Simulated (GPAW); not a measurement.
# Short convergence ladders for a (110) slab of BAs (cut from a parent of space group no. 216; 8 atoms in the cell)

```yaml
crystal:
  lattice:
    - [4.76566, 0.00000, 0.00000]
    - [0.00000, 3.36983, 0.00000]
    - [0.00000, 0.00000, 19.05478]
  atoms:
    - { symbol: As, position: [0.25000, 0.75000, 0.36736] }
    - { symbol: As, position: [0.75000, 0.25000, 0.45578] }
    - { symbol: As, position: [0.25000, 0.75000, 0.54422] }
    - { symbol: As, position: [0.75000, 0.25000, 0.63264] }
    - { symbol: B, position: [0.00000, 0.75000, 0.45578] }
    - { symbol: B, position: [0.50000, 0.25000, 0.36736] }
    - { symbol: B, position: [0.00000, 0.75000, 0.63264] }
    - { symbol: B, position: [0.50000, 0.25000, 0.54422] }
```

Base method: PBE, GPAW PAW datasets PBE (gpaw-data 1.0.1) (plane waves; GPAW).

Base settings: mode = pw; ecut = 900 eV; xc = PBE; kpts = 3 3 1; mesh shift (steps) = 0 0 0; occupations.name = fermi-dirac; occupations.width = 0.02 eV; nbands = -14; convergence.forces = 0.001 eV/Å; symmetry.symmorphic = false.

The count of work is k-points × plane waves × bands × iterations; it is no time. Core times come from one kind of shared machine, to one figure; runs under 30 s give none.

**The vacuum**

The mesh stays at the base's, so the ladder's end is converged at best in this setting alone.

Only quantities that move along the ladder and can be compared are tabulated.

```tsv
vacuum between outermost atoms (Å)	free energy less the last step's (meV/atom)	largest difference of a force vector from the last step's (eV/Å)	count of work / last	core time / last (rough)
3.0	-21.14	1.598	0.18	0.3
5.0	4.28	0.103	0.27	0.4
7.0	0.00	0.008	0.32	0.3
10.0	0.00	0.001	0.40	–
14.0	0.00	0.001	0.46	0.5
30.0	0.00	0.000	1.0	1
```

Smallest vacuum between outermost atoms (Å) that holds the forces within 0.02 eV/Å of the last step, with all finer ones: 7.0, at 0.32 of the last step's count of work and about 0.3 of the last step's time; the step before is off by 0.10 eV/Å.

Smallest vacuum between outermost atoms (Å) that holds the free energy within 2 meV/atom of the last step, with all finer ones: 7.0, at 0.32 of the last step's count of work and about 0.3 of the last step's time; the step before is off by 4.3 meV/atom.

**The k-point mesh**

Only quantities that move along the ladder and can be compared are tabulated.

```tsv
kpts	free energy less the last step's (meV/atom)	largest difference of a force vector from the last step's (eV/Å)	count of work / last	core time / last (rough)
2 2 1	232.12	0.310	0.11	0.09
3 3 1	56.87	0.234	0.12	0.1
3 4 1	16.95	0.061	0.16	0.1
4 5 1	5.09	0.109	0.29	0.2
5 7 1	0.69	0.057	0.35	0.1
7 10 1	0.07	0.022	0.77	0.5
8 11 1	0.00	0.000	1.0	1
```

Coarsest kpts that holds the forces within 0.02 eV/Å: not settled: the last two steps still differ by 0.022 eV/Å, over half the tolerance, so the ladder does not show it.

Coarsest kpts that holds the free energy within 2 meV/atom of the last step, with all finer ones: 5 7 1, at 0.35 of the last step's count of work and about 0.1 of the last step's time; the step before is off by 5.1 meV/atom.

**The plane-wave cutoff**

The mesh stays at the base's, so the ladder's end is converged at best in this setting alone.

Only quantities that move along the ladder and can be compared are tabulated.

| ecut | free energy less the last step's (meV/atom) | count of work / last | core time / last (rough) |
|---|---|---|---|
| 450 eV | 10.96 | 0.12 | – |
| 540 eV | 8.43 | 0.16 | – |
| 630 eV | 6.87 | 0.20 | 0.1 |
| 765 eV | 3.92 | 0.27 | 0.3 |
| 900 eV | 1.73 | 0.34 | 0.3 |
| 1080 eV | 0.43 | 0.45 | 0.4 |
| 1800 eV | 0.00 | 1.0 | 1 |

Coarsest ecut that holds the free energy within 2 meV/atom of the last step, with all finer ones: 900 eV, at 0.34 of the last step's count of work and about 0.3 of the last step's time; the step before is off by 3.9 meV/atom.

On the base run: the starting cell has typed, rounded lattice constants, without a prior relaxation at this level. The slab is cut from that crystal, and its faces are unrelaxed. Its lattice was rescaled by up to half a per cent. Spin polarisation is off, though cut faces can carry moments; the slab shows no gap. In the base run, forces exceed 1 eV/Å. Without a gap this mesh is coarse (it stands for a supercell whose shortest in-plane vector is 10 Å).

Left out of this page: 1 run of the series outside the window shown, repeating another row's setting, or not comparable.
